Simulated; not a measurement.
Start of a relaxation of (InP)6/(AlAs)2 wurtzite (10-10) superlattice on InP (InP and AlAs held in this type, which need not be the stable form):

```yaml
crystal:
  lattice:
    - [4.20770, 0.00000, 0.00000]
    - [0.00000, 6.90156, 0.00000]
    - [0.00000, 0.00000, 28.67148]
  atoms:
    - { symbol: In, position: [0.00000, 0.00000, 0.00000] }
    - { symbol: P, position: [0.00000, 0.37600, 0.00000] }
    - { symbol: In, position: [0.50000, 0.50000, 0.04235] }
    - { symbol: P, position: [0.50000, 0.87600, 0.04235] }
    - { symbol: In, position: [0.50000, 0.00000, 0.12705] }
    - { symbol: P, position: [0.50000, 0.37600, 0.12705] }
    - { symbol: In, position: [0.00000, 0.50000, 0.16940] }
    - { symbol: P, position: [0.00000, 0.87600, 0.16940] }
    - { symbol: In, position: [0.00000, 0.00000, 0.25410] }
    - { symbol: P, position: [0.00000, 0.37600, 0.25410] }
    - { symbol: In, position: [0.50000, 0.50000, 0.29646] }
    - { symbol: P, position: [0.50000, 0.87600, 0.29646] }
    - { symbol: In, position: [0.50000, 0.00000, 0.38116] }
    - { symbol: P, position: [0.50000, 0.37600, 0.38116] }
    - { symbol: In, position: [0.00000, 0.50000, 0.42351] }
    - { symbol: P, position: [0.00000, 0.87600, 0.42351] }
    - { symbol: In, position: [0.00000, 0.00000, 0.50821] }
    - { symbol: P, position: [0.00000, 0.37600, 0.50821] }
    - { symbol: In, position: [0.50000, 0.50000, 0.55056] }
    - { symbol: P, position: [0.50000, 0.87600, 0.55056] }
    - { symbol: In, position: [0.50000, 0.00000, 0.63526] }
    - { symbol: P, position: [0.50000, 0.37600, 0.63526] }
    - { symbol: In, position: [0.00000, 0.50000, 0.67761] }
    - { symbol: P, position: [0.00000, 0.87600, 0.67761] }
    - { symbol: Al, position: [0.00000, 0.00000, 0.75958] }
    - { symbol: As, position: [0.00000, 0.37600, 0.75958] }
    - { symbol: Al, position: [0.50000, 0.50000, 0.79919] }
    - { symbol: As, position: [0.50000, 0.87600, 0.79919] }
    - { symbol: Al, position: [0.50000, 0.00000, 0.87842] }
    - { symbol: As, position: [0.50000, 0.37600, 0.87842] }
    - { symbol: Al, position: [0.00000, 0.50000, 0.91803] }
    - { symbol: As, position: [0.00000, 0.87600, 0.91803] }
```

Method: PBE (plane waves to 420 eV, PAW). Scalar-relativistic, without spin–orbit coupling. Its k-point mesh 6×4×1, Fermi–Dirac width 0.01 eV.

Held fixed: cell quantities a, b, angles; free forces relaxed under 0.02 eV/Å.

### Question
What does it relax into, and how much energy is released?

### Answer
The energy falls by 0.386 eV, and the end has space group Pmc2_1, which the start had and the run cannot lower.

```yaml
crystal:
  lattice:
    - [4.20770, 0.00000, 0.00000]
    - [0.00000, 6.90156, 0.00000]
    - [0.00000, 0.00000, 28.65928]
  atoms:
    - { symbol: In, position: [0.00000, 0.00355, 0.00012] }
    - { symbol: P, position: [0.00000, 0.38082, 0.99868] }
    - { symbol: In, position: [0.50000, 0.50623, 0.04148] }
    - { symbol: P, position: [0.50000, 0.88133, 0.04296] }
    - { symbol: In, position: [0.50000, 0.00686, 0.12749] }
    - { symbol: P, position: [0.50000, 0.38166, 0.12639] }
    - { symbol: In, position: [0.00000, 0.50679, 0.16893] }
    - { symbol: P, position: [0.00000, 0.88154, 0.16972] }
    - { symbol: In, position: [0.00000, 0.00677, 0.25439] }
    - { symbol: P, position: [0.00000, 0.38155, 0.25373] }
    - { symbol: In, position: [0.50000, 0.50673, 0.29615] }
    - { symbol: P, position: [0.50000, 0.88150, 0.29672] }
    - { symbol: In, position: [0.50000, 0.00673, 0.38146] }
    - { symbol: P, position: [0.50000, 0.38150, 0.38089] }
    - { symbol: In, position: [0.00000, 0.50677, 0.42322] }
    - { symbol: P, position: [0.00000, 0.88155, 0.42388] }
    - { symbol: In, position: [0.00000, 0.00679, 0.50868] }
    - { symbol: P, position: [0.00000, 0.38154, 0.50789] }
    - { symbol: In, position: [0.50000, 0.50686, 0.55013] }
    - { symbol: P, position: [0.50000, 0.88166, 0.55123] }
    - { symbol: In, position: [0.50000, 0.00623, 0.63614] }
    - { symbol: P, position: [0.50000, 0.38133, 0.63465] }
    - { symbol: In, position: [0.00000, 0.50355, 0.67749] }
    - { symbol: P, position: [0.00000, 0.88082, 0.67894] }
    - { symbol: Al, position: [0.00000, 0.98678, 0.75788] }
    - { symbol: As, position: [0.00000, 0.35469, 0.76369] }
    - { symbol: Al, position: [0.50000, 0.48553, 0.80085] }
    - { symbol: As, position: [0.50000, 0.85568, 0.79559] }
    - { symbol: Al, position: [0.50000, 0.98553, 0.87676] }
    - { symbol: As, position: [0.50000, 0.35568, 0.88202] }
    - { symbol: Al, position: [0.00000, 0.48678, 0.91973] }
    - { symbol: As, position: [0.00000, 0.85469, 0.91393] }
```
